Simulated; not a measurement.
## Short convergence ladders for Zr3Au (Pmm2, 8 atoms in the cell)

```
Zr3Au
1.0
    5.48050     0.00000     0.00000
    0.00000     5.48050     0.00000
    0.00000     0.00000     5.48050
Zr Au
6 2
Direct
  0.50000   0.25000   0.00000
  0.50000   0.75000   0.00000
  0.25912   0.00000   0.50000
  0.75000   0.00000   0.50000
  0.00000   0.50000   0.25000
  0.00000   0.50000   0.75000
  0.50000   0.50000   0.50000
  0.00000   0.00000   0.00000
```

Base method: PBEsol, default PAW files made with PBE (plane waves).

Base settings: basis.ecutwfc = 420 eV; kpoints.mp_grid.grid = 3 3 3; hamiltonian.xc = pbesol; hamiltonian.pseudopotentials = {kind: paw} (the program's default PAW files); scf.occupations.method = fermi_dirac; scf.occupations.width = 0.1 eV.

The count of work is k-points × plane waves × bands × iterations; it is no time. 

**The cutoff for other potential files**

Level: DFT, PBEsol, plane waves, harder PAW files (source: dft) made with PBE.

In this ladder: hamiltonian.pseudopotentials = {kind: paw, source: dft}.

The second cell is the first with its lattice scaled by 0.98.

The mesh stays at the base's, so the ladder's end is converged at best in this setting alone.

The first pressure column holds the program's estimate of the finite-basis (Pulay) stress, which hides part of the cutoff error; the other is without it.

Only quantities that move along the ladder and can be compared are tabulated.

```tsv
basis.ecutwfc	free energy less the last step's (meV/atom)	energy of the compressed cell less the first (meV/atom)	pressure (GPa)	pressure without the Pulay estimate (GPa)	count of work / last
280 eV	2743.06	26.50	-2.80	-99.39	0.11
340 eV	606.77	14.67	-2.09	-29.55	0.14
430 eV	53.75	13.66	-1.88	-5.37	0.20
525 eV	2.78	15.49	-1.84	-2.08	0.27
615 eV	0.57	15.54	-1.84	-1.85	0.35
740 eV	0.31	15.54	-1.84	-1.85	0.46
925 eV	0.09	15.53	-1.84	-1.85	0.64
1235 eV	0.00	15.53	-1.84	-1.85	1.0
```

Coarsest basis.ecutwfc that holds the pressure without the Pulay estimate within 0.2 GPa of the last step, with all finer ones: 615 eV, at 0.35 of the last step's count of work; the step before is off by 0.23 GPa.

Coarsest basis.ecutwfc that holds the free energy within 1 meV/atom of the last step, with all finer ones: 615 eV, at 0.35 of the last step's count of work; the step before is off by 2.8 meV/atom.

Coarsest basis.ecutwfc that holds the pressure within 0.2 GPa of the last step, with all finer ones: 430 eV, at 0.20 of the last step's count of work; the step before is off by 0.25 GPa.

The energy difference between the two cells stays within 1 meV/atom of the last step's from 525 eV on, the total only from 615 eV on: much of the error is common to both cells and cancels.

At the lowest cutoff the pressure without the Pulay estimate lies 97.5 GPa under the last step's, the usual sign of Pulay stress in an incomplete plane-wave basis.

**The relaxed cell against the cutoff**

On Zr₃Au (Pm-3n, 8 atoms in the cell): atoms on their sites.

In this ladder: relax = cell and atoms.

The mesh stays at the base's, so the ladder's end is converged at best in this setting alone.

Only quantities that move along the ladder and can be compared are tabulated.

```csv
basis.ecutwfc,relaxed volume (Å³/atom),relaxation steps
250 eV,20.224,11
295 eV,20.281,8
355 eV,20.276,5
420 eV,20.263,5
505 eV,20.262,5
630 eV,20.262,5
840 eV,20.262,5
```

Every basis.ecutwfc in this table, from 250 eV on, holds the relaxed volume within 0.101 Å³/atom of the last step.

The program relaxes on a stress corrected for the finite basis.

On the base run: the starting cell comes from a database of computed structures (which also holds hypothetical and non-ambient phases and stackings), without a prior relaxation at this level. Its lattice was rescaled by up to half a per cent. One atom was moved a little off its site on purpose. Without a gap this mesh is coarse (it stands for a supercell whose shortest vector is 16 Å).

Keys are those of the program.
